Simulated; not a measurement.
Time series of an NVE run of TiN (rock salt; ideal stoichiometry), cell Ti32N32, with the crystal as the starting point [in the run: it stayed crystalline; density 5.31 g/cm³]. The numbers are results of PBE (plane waves, PAW), not measurements. Free energies are counted from the first row's. On the run's last frame a denser k-mesh moved the forces by 0.143 eV/Å rms, the static pressure by -0.17 GPa and the free energy by -2 meV/atom, which is about how far such values are converged.

```
t (fs)  F − F0 (eV)  E_kin (eV)  P (GPa)
------  -----------  ----------  -------
0.0           0.000       2.302     0.65
90.0         -0.016       2.320     0.67
180.0        -0.106       2.409     0.75
270.0        -0.232       2.535     0.63
360.0        -0.543       2.845     0.20
450.0        -0.147       2.452     0.50
540.0        -0.297       2.600     0.53
630.0        -0.374       2.677     0.35
720.0        -0.496       2.798     0.07
810.0        -0.160       2.463     0.38
900.0        -0.255       2.558     0.51
990.0        -0.506       2.808     0.13
1080.0       -0.428       2.730     0.18
1170.0       -0.155       2.458     0.54
1260.0       -0.343       2.644     0.36
1350.0       -0.123       2.427     0.30
1440.0       -0.118       2.421     0.27
1530.0       -0.122       2.425     0.36
1620.0       -0.295       2.598     0.07
1710.0       -0.099       2.402     0.44
1800.0       -0.393       2.695     0.23
1890.0       -0.410       2.713     0.12
1980.0       -0.075       2.379     0.25
2070.0       -0.464       2.764     0.29
2160.0       -0.450       2.751     0.42
2250.0       -0.225       2.529     0.44
2340.0       -0.087       2.390     0.38
2430.0       -0.399       2.702     0.19
2520.0       -0.322       2.623     0.17
2610.0       -0.333       2.635     0.13
2700.0       -0.156       2.459     0.10
2790.0       -0.071       2.373     0.32
2880.0       -0.470       2.771     0.33
2970.0       -0.240       2.542     0.32
3060.0       -0.128       2.430     0.31
```

Problem. Estimate the mean temperature and pressure of the run and judge its energy conservation.

Solution. With 3N − 3 = 189 degrees of freedom, T = 2⟨E_kin⟩/((3N − 3)k_B) = 308 ± 1 K over all steps; mean pressure 0.34 ± 0.02 GPa; F + E_kin drifts by 0.00 meV/atom per ps, negligible against the kinetic energy of 40 meV/atom.
